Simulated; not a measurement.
Response to strain in BaZrO3

Base system: BaZrO$_{3}$ in the cubic perovskite structure (space group Pm-3m, No. 221; a = 4.2272 Å). Axes: x, y, z lie along the cube axes.

Strains are applied to the cell and any free atomic positions relax.

Calculations: DFT with PBE, PAW potentials and a 420 eV plane-wave cutoff, no spin-orbit coupling.

Notes on the quantities. energy relative to the base: free energy F.

```csv
uniaxial strain ε_zz (%),energy relative to the base (meV/atom)
-3,13.8
-2.4,8.6
-1.2,?
-0.6,0.5
0,0.0
```

Task: Fit ΔE = Aε² + Bε³ (ε in %) to the rows shown and predict the withheld row.

Result: Least squares on the printed values gives A = 1.33 and B = -0.067 meV/atom (largest residual 0.0 meV/atom); this predicts 2.0 meV/atom, and the run gives 2.0 meV/atom, in agreement.

Stability against distortions was not tested.
